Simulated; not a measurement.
Surface: C(111) 1x1 surface, 12 top atoms, 3 bilayers, bottom bilayer H-capped and fixed, every top atom capped by H; cell 7.5 x 8.7 Å; about 5 Å thick over the host's atoms, 36 atoms held. These are PBE-D3(BJ) (plane waves to 420 eV, PAW) values and carry that method's errors. k mesh 2 x 1 x 1. The slab states were run without spin polarisation. A thicker slab, a larger cell or a denser mesh can move such energies by a tenth of an eV or more. All energies are electronic energies at 0 K, without vibrations. Each state was relaxed from one prepared geometry.

One SiH2 a cell is brought to C(111):H. Relaxed result near the molecule:

| atom | x (Å) | y (Å) | z (Å) |
|---|---|---|---|
| H(31) | 1.258 | 6.531 | 7.820 |
| H(46) | 2.513 | 8.709 | 7.818 |
| C(49) | 3.773 | 6.531 | 6.676 |
| H(62) | 2.513 | 4.353 | 7.817 |
| H(63) | 3.807 | 6.526 | 7.830 |
| H(78) | 5.029 | 8.705 | 7.819 |
| H(94) | 5.032 | 4.357 | 7.819 |
| H(95) | 6.282 | 6.530 | 7.818 |
| Si(b0) | 3.946 | 6.493 | 9.762 |
| H(b1) | 2.651 | 5.662 | 9.748 |
| H(b2) | 3.139 | 7.802 | 9.733 |

Question: What is the adsorption energy against the free SiH2 and the slab before, and how much of it is dispersion?

Answer: -0.64 eV (negative: bound); the D3 term gives -0.34 eV of it. Its closest contacts to the rest of the cell: Si(b0)...H(63) 1.94 Å, H(b2)...H(46) 2.21 Å, H(b1)...H(62) 2.34 Å.
